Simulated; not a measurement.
Base system: KMgF₃ in the cubic perovskite structure (space group Pm-3m, No. 221; a = 4.0541 Å). Axes: x, y, z lie along the cube axes.

It is then changed as follows: biaxial strain −0.50 %, plane normal [111], relaxed out of plane (Cartesian); in-plane vectors clamped, the third vector and the atoms free.

The values are results of Kohn–Sham DFT with the PBE functional, run with PAW and 420 eV plane waves, no spin-orbit coupling, not measurements.

Problem. Give the band edges at the high-symmetry points of the new zone, measured from its valence-band maximum.

Solution. 
| point | valence edge (eV) | conduction edge (eV) |
|---|---|---|
| Γ | -0.31 | 7.01 |
| T | 0.00 | 10.27 |
| H₂ | 0.00 | 10.27 |
| H₀ | 0.00 | 10.27 |
| L | -0.49 | 9.85 |
| S₀ | -0.02 | 10.66 |
| S₂ | -0.02 | 10.66 |
| F | -0.02 | 10.66 |

The gap is 7.01 eV, indirect, T → Γ.

Stability against distortions was not tested. k-point labels follow each cell's own Brillouin zone.
